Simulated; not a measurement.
**Unnamed-code run on the (001) slab of Y (cut from a parent of space group no. 194; 4 atoms in the cell): self-consistent single point**

Method of the run: PBE (plane waves, PAW; the unnamed code).

Input as run:

Unnamed-code input:
```yaml
crystal:
  lattice:
    - [3.63905000, 0.00000000, 0.00000000]
    - [-1.81952500, 3.15151000, 0.00000000]
    - [0.00000000, 0.00000000, 22.56921100]
  atoms:
    - { symbol: Y, position: [0.66666700, 0.33333300, 0.43671900] }
    - { symbol: Y, position: [0.33333300, 0.66666700, 0.31015700] }
    - { symbol: Y, position: [0.66666700, 0.33333300, 0.68984300] }
    - { symbol: Y, position: [0.33333300, 0.66666700, 0.56328100] }
basis:
  ecutwfc: 420.0
kpoints:
  mp_grid: { grid: [10, 10, 1] }
hamiltonian:
  xc: pbe
  pseudopotentials: { kind: paw }
scf:
  occupations: { method: gaussian, width: 0.1 }
output:
  forces: true
  eigenvalues: true
  stress: true
```

Output, abridged:

```
WARN the atoms were moved onto the symmetric positions of the space group found under crystal.symmetry.tolerance 1.0e-5 (fractional …
WARN dft: RAYON_NUM_THREADS=1 ignored (pool sized by the plan → 1); use --threads N
Pseudopotentials: kind: paw
Pseudopotential: Y, paw, valence charge 11
Crystal: 4 atoms, lattice volume = 258.835 Å³
Basis set: ecut = 420 eV, 4983 PW (Γ), exchange–correlation on 50×50×320 points (8 copies of the dense FFT grid, shifted against one another)
Bands: 27, of which v1, the nominal top of the filled ones, is band 22 counted from 1 (21 counted from 0)
Symmetry: 12 space group operations
Space group: P-3m1 (ITA 164), of the structure as read, at distance tolerance 6.4e-5 Å
k-points: 14 of 100
Initial density: superposition of atomic densities (neutral atoms: chi_scale 0, normalization atom), corrected by the library's trained network
Initial wavefunctions: pseudopotential atomic-orbital guess
Eigensolver: davidson
Functional: x = pbe(κ = 0.804, μ = 0.2195149727645171), c = pbe(β = 0.06672455060314922)
SCF iter   1: F=—  HF=-15393.247867 eV  |F-HF|=—  |Δ(HF+E_count)|=         —  Δρ=2.83e-3  dr2=2.68e-1  ethr=1.77e-3  ⟨swp⟩=7.8  Hψ=1621  notcnv=0
all-band conjugate gradients solve this SCF's bands
preconditioner: auto → LDOS
SCF iter   2: F=—  HF=-15393.243689 eV  |F-HF|=—  |Δ(HF+E_count)|=   4.18e-3  Δρ=1.03e-3  dr2=7.55e-3  ethr=6.10e-4  ⟨swp⟩=1.0  Hψ=490  notcnv=0
SCF iter   3: F=—  HF=-15393.243565 eV  |F-HF|=—  |Δ(HF+E_count)|=   1.23e-4  Δρ=4.89e-4  dr2=3.32e-3  ethr=1.72e-5  ⟨swp⟩=2.0  Hψ=630  notcnv=0
SCF iter   4: F=—  HF=-15393.243483 eV  |F-HF|=—  |Δ(HF+E_count)|=   8.21e-5  Δρ=1.64e-4  dr2=7.87e-4  ethr=7.54e-6  ⟨swp⟩=1.8  Hψ=564  notcnv=0
SCF iter   5: F=—  HF=-15393.243500 eV  |F-HF|=—  |Δ(HF+E_count)|=   1.68e-5  Δρ=5.19e-5  dr2=9.56e-5  ethr=1.79e-6  ⟨swp⟩=1.0  Hψ=376  notcnv=0
SCF iter   6: F=—  HF=-15393.243555 eV  |F-HF|=—  |Δ(HF+E_count)|=   5.51e-5  Δρ=1.79e-5  dr2=9.26e-6  ethr=2.17e-7  ⟨swp⟩=1.4  Hψ=383  notcnv=0
SCF iter   7: F=—  HF=-15393.243555 eV  |F-HF|=—  |Δ(HF+E_count)|=   1.65e-7  Δρ=5.95e-6  dr2=1.32e-7  ethr=2.11e-8  ⟨swp⟩=2.0  Hψ=411  notcnv=0
SCF iter   8: F=—  HF=-15393.243555 eV  |F-HF|=—  |Δ(HF+E_count)|=   5.77e-8  Δρ=2.63e-6  dr2=1.15e-7  ethr=2.27e-10  ⟨swp⟩=7.6  Hψ=1621  notcnv=0
SCF iter   9: F=-15393.243555 eV  HF=-15393.243555 eV  |F-HF|=1.78e-9  |Δ(HF+E_count)|=   1.61e-9  Δρ=6.65e-7  dr2=3.38e-9  ethr=2.27e-10  ⟨swp⟩=4.1  Hψ=1063  notcnv=0
SCF 1 converged in 9 iterations: F = -15393.243555 eV  dr2 = 3.38e-9
SCF converged after 9 iterations
Free energy (F): -15393.243555 eV
Harris-Foulkes:  -15393.243555 eV  (|F-HF|=1.78e-9)
Internal energy: -15393.190706 eV  (E = F + TS)
E sigma→0 (E₀):  -15393.217131 eV
Entropy (-TS):   -0.052849 eV (-13.212 meV/atom)
Fermi energy:    3.294362 eV
--- Per-component energies (eV) ---
  E_band       = -758.728774
  E_kinetic    = 1215.076635
  E_local      = -17089.445709  (includes V_loc(G=0)·N_el)
  E_nonlocal   = 200.872038
  E_hartree    = 7959.443514
  E_xc         = -689.439244
  E_vxc        = -791.040887  (∫ρ·V_xc dr)
  E_paw        = -11301.409610  (= ΣΔE_a)
  E_vpaw       = -213.084232  (= ΣTr[D̂ρ^β])
  E_aug_tail   = 0.000013  (compensation charges beyond the density's cutoff)
  E_ewald      = 4311.711656
  E_smearing   = -0.052849  (= −TS)
  E_closure    = 0.000000  (closes the sum)
  Σ components = -15393.243555   (vs F -15393.243555, Δ=0.00e0)
--- Forces (eV/Å), atoms counted from 1 ---
  atom   1  Y     -0.00000000     0.00000000    -0.18386618
  atom   2  Y      0.00000000    -0.00000000     0.14319651
  atom   3  Y     -0.00000000     0.00000000    -0.14319651
  atom   4  Y      0.00000000    -0.00000000     0.18386618
  max |Σ_I F_I| component: 2.78e-17 eV/Å
--- Stress (GPa, compression-positive) ---
       -0.758431      -0.000000      -0.000000
       -0.000000      -0.758431       0.000000
       -0.000000      -0.000000      -0.433856
  P = ⅓ Tr σ = -0.6502 GPa (-6.502 kbar)
  The stress holds the Pulay correction. Without it, at fixed plane waves, as pw.x and ABINIT print it: P = -0.6521 GPa
--- Band table (eV; the first three rows and the last of 14) ---
  k-point 0: bands = ["-39.8360", "-39.8360", "-39.2348", "-39.1973", "-19.9214", "-19.9082", "-19.6055", "-19.6055", "-19.6054", "-19.6054", "-19.3682", "-19.0790", "-19.0378", "-19.0378", "-18.9927", "-18.9927", "-1.0848", "-0.4858", "0.3968", [...]
  k-point 1: bands = ["-39.8326", "-39.8326", "-39.2306", "-39.1948", "-19.9134", "-19.9024", "-19.6438", "-19.6426", "-19.6140", "-19.6139", "-19.3608", "-19.1014", "-19.0528", "-19.0480", "-19.0259", "-18.9991", "-0.8773", "-0.2841", "0.5940", [...]
  k-point 2: bands = ["-39.8238", "-39.8238", "-39.2195", "-39.1883", "-19.8930", "-19.8874", "-19.7401", "-19.7378", "-19.6360", "-19.6359", "-19.3473", "-19.1846", "-19.1078", "-19.0741", "-19.0668", "-19.0165", "-0.2985", "0.2671", "1.1155", [...]
  k-point 13: bands = ["-39.7967", "-39.7967", "-39.1794", "-39.1746", "-19.8989", "-19.8985", "-19.8383", "-19.8368", "-19.8279", "-19.8269", "-19.3506", "-19.3263", "-19.2880", "-19.2071", "-19.1349", "-19.1146", "2.4654", "2.5815", "2.6316", [...]
```

The run converged in 9 iterations.

The starting cell has typed, rounded lattice constants, without a prior relaxation at this level. The slab is cut from that crystal, and its faces are unrelaxed. Its lattice was rescaled by up to half a per cent.
